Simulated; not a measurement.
Response to strain in CsPbBr3

The parent structure is CsPbBr3 in the cubic perovskite structure (space group Pm-3m, No. 221; a = 5.770 Å). Axes: x, y, z lie along the cube axes.

Strains are applied to the cell and any free atomic positions relax; under biaxial strain the out-of-plane vector relaxes too.

Calculations: LDA, no spin-orbit coupling.

| biaxial strain, plane normal [001], relaxed out of plane (%) | band gap (eV) |
|---|---|
| 0 | 1.17 |
| 0.6 | 1.19 |
| 1.2 | 1.22 |
| 1.8 | 1.24 |
| 2.4 | ? |
| 3 | 1.29 |

### Question
Fit E_g = E₀ + Dε (ε in %) to the rows shown and predict the withheld row.

### Answer
Least squares on the printed values gives E₀ = 1.17 eV, D = 40.3 meV per % of strain (largest residual 0.00 eV); this predicts 1.27 eV, and the run gives 1.27 eV, in agreement.

With Pb present, leaving out spin-orbit coupling can change the band edges. Whether these cells are dynamically stable was not tested. Many cubic perovskites are stable only at high temperature; tilts and polar distortions were not tested. This is not the structure that CsPbBr3 has at room temperature and ambient pressure.
